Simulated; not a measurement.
Defect migration in alpha quartz: interstitial Na, charge state +1. Method: PBE, PAW (plane waves to 420 eV).

Cell of 243 host sites held at the relaxed PBE lattice; the Γ point alone; Fermi-Dirac width 0.01 eV, spin-restricted; finite-size errors left in. Static, classical nuclei. The charge state is imposed; whether it is stable for some Fermi level was not computed. Sites that were not tried may lie lower.

Barriers: single points on a 2×2×2 k-point mesh shifted by half a step along c at the bands' geometries.

The step: several atoms move together, Na the farthest; the atom moves 1.84 Å along (-0.02, 0.03, -0.33) of the unit cell; the moving atom starts with neighbours 2 O at 2.19, 2 O at 2.43, 2 O at 2.47 Å and ends with 2 O at 2.19, 2 O at 2.43, 2 O at 2.47 Å.

Problem. Give the migration barrier of this step at the level PBE, PAW.

Solution. 107 meV, the same both ways. At the saddle the moving atom has neighbours 2 O at 2.20, 2 O at 2.22; Si at 2.79, Si at 2.83 Å. The saddle point's order was not checked, and it lies on a symmetry element of the cell, where a band can be held.
